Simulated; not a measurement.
The reference is SrTe in the rock salt structure (space group Fm-3m, No. 225; a = 6.719 Å). Axes: x, y, z lie along the cube axes.

Method: PBE, PAW, cutoff 420 eV, without spin-orbit coupling.

A first run, uniaxial strain ε_xx = −0.58 %, gives secant values C11 ≈ 78 GPa and C12 ≈ 11 GPa from its stress. A second run applies biaxial strain +1.62 %, plane normal [001], relaxed out of plane.

Task: What does linear elasticity predict for −ε⊥/ε∥ in the second run, and what does the run give?

Result: Linear elasticity: 2 C12/C11 = 0.28. The run gives 0.30; any difference comes from nonlinear terms at these strains and numerical noise.

No phonon test of stability was made.
